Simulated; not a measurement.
Chalcopyrite LiInTe₂ was calculated with r²SCAN+rVV10 (PAW).

Numerical settings: plane-wave cutoff 560 eV, 8×8×8 k mesh, Fermi–Dirac smearing 0.01 eV, scalar-relativistic PAW data made under PBE.

Shape and atoms are relaxed at each volume.

Pressure at four volumes; x = ln(V/32.665 Å³). One pressure is withheld.

| V (Å³/atom) | x | P (GPa) |
|---|---|---|
| 31.358 | -0.0408 | ? |
| 32.012 | -0.0202 | 0.581 |
| 32.665 | 0.0000 | -0.003 |
| 33.972 | 0.0392 | -0.996 |

Task: Pass a parabola P(x) through the three rows shown, estimate the bulk modulus and its pressure derivative near zero pressure, and predict the withheld pressure.

Result: Slopes between the rows: (-0.003 − (0.581))/(0.0000 − (-0.0202)) = -28.91 and (-0.996 − (-0.003))/(0.0392 − (0.0000)) = -25.33 GPa. Their difference over the span 0.0594 is c = 3.58/0.0594 = 60.3 GPa, so P(x) = 0.581 + (-28.91)(x − (-0.0202)) + 60.3 (x − (-0.0202))(x − (0.0000)). At the middle row B = −dP/dx = −[-28.91 + 60.3 × 0.0202] = 27.7 GPa, and B′ = dB/dP = 2c/B = 4.4. At x = -0.0408 the parabola gives 1.227 GPa; the run gives 1.237 GPa. The Birch–Murnaghan fit to the energies at all volumes has B0 = 27.7 GPa and B′ = 4.7.

Note: the bulk modulus comes from volumes at which shape and atoms were relaxed.

Spin–orbit coupling is not included.
